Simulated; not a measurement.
Start from MoSi2 (space group I4/mmm, No. 139; a = 3.2017 Å, c = 7.8186 Å). Axes: x, y, z lie along a, b, c of the conventional cell.

The values are results of r2SCAN, PAW, 500 eV (spin-orbit coupling left out), not measurements.

One change was made to it. Results:

The energy grows by 5.6 meV/atom; the largest internal atomic displacement comes out as 0.003 Å; the volume per atom decreases by 0.32 Å³ (13.36 Å³ → 13.04 Å³); the space group is still I4/mmm (No. 139).

### Question
Which change produced these results?
A. isotropic strain −0.81 %
B. biaxial strain +1.53 %, plane normal [001]
C. 1 GPa uniaxial tension along z
D. uniaxial strain ε_xx = −1.64 %
E. uniaxial strain ε_xx = +2.38 %

### Answer
A, isotropic strain −0.81 %. For comparison, the energy relative to the base in the other runs: uniaxial strain ε_xx = −1.64 % gives +4.8 meV/atom; biaxial strain +1.53 %, plane normal [001] gives +9.4 meV/atom; 1 GPa uniaxial tension along z gives +0.1 meV/atom; uniaxial strain ε_xx = +2.38 % gives +9.5 meV/atom.

All runs use a Γ-centred 14×14×14 k-mesh. Only the symmetry that the load breaks is released, and stability is untested.
